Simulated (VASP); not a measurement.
InP: transverse stress against strain

InP (zinc blende, F-43m, 26.410 Å³/atom and stress up to 0.07 GPa in the relaxed cell, cube axes along x, y and z) under a strain ε along a cube axis (axis z), the other axes held. PBE in VASP (plane waves, PAW), 480 eV, 10×10×10 Γ-centred mesh, Gaussian smearing 0.05 eV; ions are relaxed, or left where forces stay under 0.02 eV/Å, within the symmetry of each cell. Stress is positive for a compressed cell.

Here s stands for strain and y for stress xx.

```
strain (%)  stress xx (GPa)
----------  ---------------
-3.00                     ?
-1.50                  0.81
-1.00                  0.55
-0.50                  0.31
0.00                   0.07
0.50                  -0.15
1.00                  -0.37
1.50                  -0.57
```

The 7 complete rows are fitted with a straight line, y against s. Means: s 0, y 0.093. About the means, the sum of products is -3.2200 and the sum of squares of s is 7.0000; the slope is their ratio. Least squares gives y = 0.093 - 0.4600·s. Residuals (row less fit): 0.027, -0.003, -0.013, -0.023, -0.013, -0.003, 0.027; standard error 0.022 (degrees of freedom: 5). The slope gives the elastic constant C12 = 46.0 ± 0.8 GPa (± standard error of the fit, which holds the terms cut off).

### Question
Predict the withheld y at s = -3.00 from the fit, and compare with the calculation.

### Answer
y = 0.093 - 0.4600 × (-3.0) = 1.473 GPa. The calculation gives 1.62 GPa, 0.147 GPa above the prediction (6.7 % of the range of y in the table). The row lies outside the fitted rows, so this is an extrapolation. From the scatter of the fitted rows alone, a prediction at this place has a standard error of 0.034 GPa, so the miss is 4.3 times that.

A polynomial of degree 2 through the 12 other runs of the series gives 1.62 there, so most of the miss is curvature that the fit leaves out. Rows are the converged runs of the series near zero and its far end, less any whose ions stayed unrelaxed beside relaxed ones; series whose fitted rows scatter by over a few per cent of the range, as at a crossing or softening among them, aren't shown in this form. Most that stay on the fit to the last digits aren't either.
